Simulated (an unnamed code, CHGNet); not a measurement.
**CsCl-type TiCo: properties by level of theory**

Reference values: lattice constant a 2.995 Å (measured, room temperature, no zero-point or thermal correction; as tabulated in Yamada et al. (2019), arXiv:1910.09660); formation enthalpy -0.428 ± 0.009 eV/atom (measured, 298 K, copied from a table, unchecked, no zero-point or thermal correction; as tabulated in Wang et al. (2021), doi:10.1038/s41598-021-94550-5).

```tsv
level (code)	lattice constant a (Å)	formation enthalpy (eV/atom)
CHGNet 0.3.0	2.982	-0.464
PBE (unnamed code)	2.972	-0.381
PBE-D4 (unnamed code)	2.952	-0.376
HSE06 (unnamed code)	2.938	-0.097
```

Differences from the reference values (errors of the level alone only where the reference is corrected to a static lattice):

```
level         lattice constant a (%)  formation enthalpy (eV/atom)
------------  ----------------------  ----------------------------
CHGNet 0.3.0                   -0.43                        -0.036
PBE                            -0.77                        +0.047
PBE-D4                         -1.44                        +0.052
HSE06                          -1.90                        +0.331
```

Nearest: lattice constant a, not ranked (reference at room or unstated temperature); formation enthalpy, not ranked (one source).

Machine-learned potentials (CHGNet 0.3.0) are trained on DFT data: a solid inside that data is no test of them.

Caveats: exact exchange on metals is sensitive to the k mesh and can open a false gap (HSE06). The unnamed code's density-functional and Hartree–Fock values are scalar-relativistic unless marked +SOC, with PAW data made under PBE.

The crystal itself was run without spin with PBE, PBE-D4, HSE06; a magnetic state was not tried in these runs.

Differences are worked out from the printed values.

Static lattice: no zero-point or thermal effects.

The unnamed code is an electronic-structure program.
